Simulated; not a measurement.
# A computed series for P: alloy series

The parent structure is P in the black-P type structure (space group Cmce, No. 64; layered, stacked along the Cartesian y axis).

```
CELL_PARAMETERS angstrom
      1.65108    -5.34538     0.00000
      1.65108     5.34538     0.00000
      0.00000     0.00000     4.46666
ATOMIC_POSITIONS crystal
  P  0.40092 0.59908 0.58510
  P  0.59908 0.40092 0.41490
  P  0.90092 0.09908 0.91490
  P  0.09908 0.90092 0.08510
```

The other end (x = 1) is Bi (space group Cmce, No. 64; a model cell, its experimental status unchecked; layered, stacked along the Cartesian y axis): 35.31 Å³/atom, gap zero; this end may not be an ambient phase.

Bi replaces a fraction x of P; each row is one arrangement (x, atoms in the cell, starting space group or random), fully relaxed.

Method: Kohn–Sham DFT with the r2SCAN+rVV10 functional, run with PAW and 500 eV plane waves, spin-orbit coupling left out.

Candidates:
(a) x(Bi) = 0.75, 8 atoms, P2_1
(b) x(Bi) = 0.5, 8 atoms, Pm
(c) x(Bi) = 0.375, 8 atoms, Pm

Notes on the quantities. mixing energy: to 0.01 eV only: unlike meshes or grids; against an end that may be hypothetical.

Question: Order them by mixing energy, highest first.

Answer: (b) x(Bi) = 0.5, 8 atoms, Pm (+0.15 eV/atom), (c) x(Bi) = 0.375, 8 atoms, Pm (+0.13 eV/atom), (a) x(Bi) = 0.75, 8 atoms, P2_1 (+0.07 eV/atom)

These are small ordered cells, not random alloys; other orderings at the same x differ. Spin-orbit coupling, missing from the scalar runs, can matter with Bi. No phonon test of stability was made. All final runs are without spin polarisation. Bi changed shape or symmetry markedly on relaxing and may have left the parent's structure type. Under x(Bi) = 0.75, 8 atoms, P2_1 and x(Bi) = 0.5, 8 atoms, Pm the cell changed shape so far that it is another structure. Gaps under 0.05 eV, about the width of the smearing, are given as zero. This is not the structure that Bi has at room temperature and ambient pressure. The zero or small gap of Bi3P, P and Bi3P5 can change with the level of theory.
